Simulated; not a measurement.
# SnSe2, response to strain

Take SnSe₂ in the CdI2 type structure (space group P-3m1, No. 164; a = 3.7936 Å, c = 5.7438 Å; layered, stacked along the Cartesian z axis) as the base. Axes: x lies along a and z along c of the hexagonal cell.

The base cell was relaxed at the level of theory below, which makes c clearly shorter than in real SnSe2. Strains are applied to the cell with a held fixed, and any free atomic positions relax.

Calculations: PBEsol-D3(BJ), no spin-orbit coupling.

Problem. Only one of these has a band gap at this level of theory. Which?
A. uniaxial strain ε_zz = +1.50 %
B. uniaxial strain ε_zz = −1.00 %
C. uniaxial strain ε_zz = −2.50 %

Solution. A, uniaxial strain ε_zz = +1.50 %. Computed: uniaxial strain ε_zz = −1.00 %: zero; uniaxial strain ε_zz = +1.50 %: 0.13 eV; uniaxial strain ε_zz = −2.50 %: zero

A case with no gap was solved on a k-mesh chosen for an insulator, which is coarse for it. Stability against distortions was not tested. The final runs are not spin-polarised. Gaps under 0.05 eV, about the width of the smearing, are given as zero. Real SnSe2 is a semiconductor with a clear gap, which semilocal functionals such as PBEsol underestimate. The too short c of the relaxed cell narrows the gap further, so the zero gaps here belong to the level of theory and don't show that the strained crystal is a metal.
